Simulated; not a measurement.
Start of a relaxation of antipolar orthorhombic HfO2 with Sr and one O vacancy, 48 sites, prepared with a machine-learned potential:

```yaml
crystal:
  lattice:
    - [10.21160, 0.00000, 0.00000]
    - [0.00000, 10.09349, 0.00000]
    - [0.00000, 0.00000, 5.26872]
  atoms:
    - { symbol: Sr, position: [0.37179, 0.14034, 0.49477] }
    - { symbol: Hf, position: [0.87820, 0.11455, 0.46135] }
    - { symbol: Hf, position: [0.12444, 0.88402, 0.53285] }
    - { symbol: Hf, position: [0.61770, 0.88888, 0.53724] }
    - { symbol: Hf, position: [0.37217, 0.88564, 0.98028] }
    - { symbol: Hf, position: [0.87270, 0.88722, 0.96320] }
    - { symbol: Hf, position: [0.12764, 0.11266, 0.02685] }
    - { symbol: Hf, position: [0.62703, 0.11071, 0.03923] }
    - { symbol: Hf, position: [0.10910, 0.39270, 0.53089] }
    - { symbol: Hf, position: [0.63342, 0.38682, 0.53648] }
    - { symbol: Hf, position: [0.37011, 0.61958, 0.47607] }
    - { symbol: Hf, position: [0.86673, 0.62322, 0.46809] }
    - { symbol: Hf, position: [0.11943, 0.61490, 0.03986] }
    - { symbol: Hf, position: [0.62309, 0.62206, 0.03656] }
    - { symbol: Hf, position: [0.38921, 0.39460, 0.99199] }
    - { symbol: Hf, position: [0.87580, 0.38292, 0.96403] }
    - { symbol: O, position: [0.49703, 0.48031, 0.27788] }
    - { symbol: O, position: [0.99077, 0.47958, 0.26495] }
    - { symbol: O, position: [0.99846, 0.52766, 0.74360] }
    - { symbol: O, position: [0.50255, 0.52427, 0.75187] }
    - { symbol: O, position: [0.25547, 0.49052, 0.75180] }
    - { symbol: O, position: [0.75137, 0.52319, 0.76054] }
    - { symbol: O, position: [0.24541, 0.47294, 0.25064] }
    - { symbol: O, position: [0.74642, 0.48300, 0.23396] }
    - { symbol: O, position: [0.24021, 0.00430, 0.75905] }
    - { symbol: O, position: [0.75084, 0.02389, 0.73249] }
    - { symbol: O, position: [0.24306, 0.97077, 0.25082] }
    - { symbol: O, position: [0.75143, 0.97964, 0.25766] }
    - { symbol: O, position: [0.99807, 0.98098, 0.24033] }
    - { symbol: O, position: [0.50439, 0.97440, 0.25062] }
    - { symbol: O, position: [0.50508, 0.00843, 0.78801] }
    - { symbol: O, position: [0.99786, 0.02270, 0.75717] }
    - { symbol: O, position: [0.81828, 0.29316, 0.61852] }
    - { symbol: O, position: [0.18645, 0.70516, 0.37704] }
    - { symbol: O, position: [0.68712, 0.71392, 0.37788] }
    - { symbol: O, position: [0.43554, 0.70609, 0.13402] }
    - { symbol: O, position: [0.94176, 0.71470, 0.13085] }
    - { symbol: O, position: [0.05786, 0.29112, 0.86858] }
    - { symbol: O, position: [0.55083, 0.28096, 0.84108] }
    - { symbol: O, position: [0.07821, 0.21097, 0.37993] }
    - { symbol: O, position: [0.58039, 0.22680, 0.33923] }
    - { symbol: O, position: [0.43999, 0.78470, 0.63443] }
    - { symbol: O, position: [0.93894, 0.79086, 0.62843] }
    - { symbol: O, position: [0.19437, 0.76795, 0.86068] }
    - { symbol: O, position: [0.69392, 0.78790, 0.87569] }
    - { symbol: O, position: [0.30603, 0.21974, 0.03611] }
    - { symbol: O, position: [0.82099, 0.20945, 0.11934] }
```

Method: PBE (plane waves to 420 eV, PAW). Spin–orbit coupling is left out. Its k-point mesh 2×2×4, Fermi–Dirac width 0.01 eV.

Held fixed: nothing of the cell; free forces relaxed under 0.03 eV/Å.

### Question
What does it relax into, and how much energy is released?

### Answer
The energy falls by 0.425 eV, and the end has space group P1.

```yaml
crystal:
  lattice:
    - [10.31909, 0.01531, -0.13594]
    - [0.01513, 10.15588, 0.01506]
    - [-0.07014, 0.00786, 5.31547]
  atoms:
    - { symbol: Sr, position: [0.37474, 0.14436, 0.49493] }
    - { symbol: Hf, position: [0.87344, 0.11366, 0.46788] }
    - { symbol: Hf, position: [0.12527, 0.88665, 0.54354] }
    - { symbol: Hf, position: [0.61213, 0.88637, 0.53732] }
    - { symbol: Hf, position: [0.37364, 0.88888, 0.97811] }
    - { symbol: Hf, position: [0.86846, 0.89149, 0.96754] }
    - { symbol: Hf, position: [0.12714, 0.10844, 0.04050] }
    - { symbol: Hf, position: [0.62479, 0.11165, 0.04197] }
    - { symbol: Hf, position: [0.09817, 0.37740, 0.55755] }
    - { symbol: Hf, position: [0.63257, 0.38901, 0.53394] }
    - { symbol: Hf, position: [0.37381, 0.61767, 0.44477] }
    - { symbol: Hf, position: [0.86816, 0.62277, 0.48254] }
    - { symbol: Hf, position: [0.10567, 0.63471, 0.05358] }
    - { symbol: Hf, position: [0.62546, 0.62226, 0.03746] }
    - { symbol: Hf, position: [0.38919, 0.38966, 0.96764] }
    - { symbol: Hf, position: [0.87508, 0.38339, 0.97947] }
    - { symbol: O, position: [0.50034, 0.47877, 0.26333] }
    - { symbol: O, position: [0.99566, 0.48120, 0.27963] }
    - { symbol: O, position: [0.00528, 0.52735, 0.76261] }
    - { symbol: O, position: [0.50105, 0.53121, 0.74425] }
    - { symbol: O, position: [0.28626, 0.41295, 0.61705] }
    - { symbol: O, position: [0.75336, 0.52267, 0.76936] }
    - { symbol: O, position: [0.25780, 0.51258, 0.12538] }
    - { symbol: O, position: [0.74900, 0.48249, 0.24099] }
    - { symbol: O, position: [0.23907, 0.01227, 0.76282] }
    - { symbol: O, position: [0.74706, 0.02452, 0.73417] }
    - { symbol: O, position: [0.24211, 0.96791, 0.25711] }
    - { symbol: O, position: [0.74907, 0.97890, 0.26198] }
    - { symbol: O, position: [0.99552, 0.97864, 0.24984] }
    - { symbol: O, position: [0.50262, 0.98031, 0.25039] }
    - { symbol: O, position: [0.50412, 0.00875, 0.78717] }
    - { symbol: O, position: [0.99549, 0.02260, 0.76576] }
    - { symbol: O, position: [0.82064, 0.29464, 0.62551] }
    - { symbol: O, position: [0.18538, 0.70353, 0.39958] }
    - { symbol: O, position: [0.68827, 0.71292, 0.38509] }
    - { symbol: O, position: [0.44764, 0.71697, 0.14158] }
    - { symbol: O, position: [0.93051, 0.72011, 0.15617] }
    - { symbol: O, position: [0.05227, 0.28634, 0.88436] }
    - { symbol: O, position: [0.55300, 0.28112, 0.83283] }
    - { symbol: O, position: [0.07035, 0.20544, 0.38631] }
    - { symbol: O, position: [0.58300, 0.22805, 0.33779] }
    - { symbol: O, position: [0.43507, 0.78495, 0.63186] }
    - { symbol: O, position: [0.94280, 0.78672, 0.65386] }
    - { symbol: O, position: [0.19536, 0.77638, 0.87318] }
    - { symbol: O, position: [0.69279, 0.78841, 0.87673] }
    - { symbol: O, position: [0.30136, 0.22346, 0.06128] }
    - { symbol: O, position: [0.81770, 0.21036, 0.12620] }
```
